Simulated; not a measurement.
**A computed series for BaF2: pressure series**

Take BaF2 (space group P6_3/mmc, No. 194; the Ni2In-type high-pressure form, here relaxed at zero pressure, where BaF2 is in fact cubic fluorite) as the base.

```
BaF2
1.0
    4.35767     0.00000     0.00000
   -2.17884     3.77385     0.00000
    0.00000     0.00000     5.99599
Ba F
2 4
Direct
  0.33333   0.66667   0.25000
  0.66667   0.33333   0.75000
  0.00000   0.00000   0.50000
  0.00000   0.00000   0.00000
  0.66667   0.33333   0.25000
  0.33333   0.66667   0.75000
```

Cell and atoms are relaxed at each pressure.

All numbers come from an electronic-structure code, PBEsol, PAW, cutoff 420 eV, without spin-orbit coupling.

```tsv
change	c/a ratio	gap character	electron mass
base	1.376	indirect, Γ → K	0.55 mₑ along c, 0.62 mₑ across (at K)
pressure −2 GPa	1.417	direct at Γ	0.30 mₑ along c, 0.68 mₑ across (at Γ)
pressure −1 GPa	1.393	indirect, Γ → K	0.56 mₑ along c, 0.64 mₑ across (at K)
pressure 0.3 GPa	1.371	indirect, Γ → K	0.54 mₑ along c, 0.62 mₑ across (at K)
pressure 0.7 GPa	1.366	indirect, Γ → K	0.54 mₑ along c, 0.62 mₑ across (at K)
pressure 1.5 GPa	1.356	indirect, Γ → K	0.53 mₑ along c, 0.61 mₑ across (at K)
pressure 3 GPa	1.341	indirect, Γ → K	0.53 mₑ along c, 0.60 mₑ across (at K)
pressure 5 GPa	1.326	indirect, Γ → K	0.51 mₑ along c, 0.59 mₑ across (at K)
pressure 7.5 GPa	1.312	indirect, Γ → K	0.50 mₑ along c, 0.58 mₑ across (at K)
pressure 10 GPa	1.301	indirect, Γ → K	0.49 mₑ along c, 0.56 mₑ across (at K)
```

Load acts through the strain it causes; cell and atoms are relaxed under it. Effective masses come from finite differences of ±0.01 Å⁻¹. Whether these cells are dynamically stable was not tested. Competing phases, such as fluorite and the cotunnite type, were not computed, so the series follows this one structure also at pressures where it is not the stable phase.
